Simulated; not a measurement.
SnO2 (space group P4_2/nmc, No. 137; a hypothetical phase, not in the database extracts checked; a tetragonally distorted fluorite structure, as in tetragonal zirconia)

```xyz
6
Lattice="3.5578 0.0000 0.0000 0.0000 3.5578 0.0000 0.0000 0.0000 5.4027" Properties=species:S:1:pos:R:3 pbc="T T T"
Sn     0.0000     0.0000     0.0000
Sn     1.7789     1.7789     2.7013
O      0.0000     1.7789     0.9834
O      0.0000     1.7789     3.6847
O      1.7789     0.0000     1.7180
O      1.7789     0.0000     4.4193
```

The values are results of PBEsol (plane waves to 420 eV, PAW, scalar-relativistic without spin-orbit coupling), not measurements. Γ-centred 9×9×6 mesh, Fermi–Dirac width 0.05 eV.

```yaml
volume_per_atom: 11.40 Å³
density: 7.32 g/cm³
band_gap: 0.93 eV, indirect, M → Γ
electron_mass: 0.17 mₑ along c, 0.14 mₑ across
Lowest conduction-band minima above the VBM: Γ 0.93 eV
total_energy: -2357.034 eV/atom (σ→0; compares only within this code and set-up)
```

Masses are band curvatures over ±0.01 Å⁻¹ around the edge. Stability against distortions was not tested. No dispersion term is included in the PBEsol runs.

The program is a quantum-chemistry and plane-wave code.
